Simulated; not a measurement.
fcc Fe (high-temperature phase) was calculated with r²SCAN+rVV10 (PAW).

Numerical settings: plane-wave cutoff 560 eV, 26×26×26 k mesh, Fermi–Dirac smearing 0.05 eV, spin-polarised start, scalar-relativistic PAW data made under PBE.

Computed at the level's own relaxed cell.

Task: What does this level give for the lattice constant a?

Result: 
lattice constant a: 3.637 Å

The run finds no gap.

Note: the magnetic order was assumed, not searched for or taken from measurement.

Computed values are for the static lattice.

It cost very roughly 110 core-seconds of CPU time.
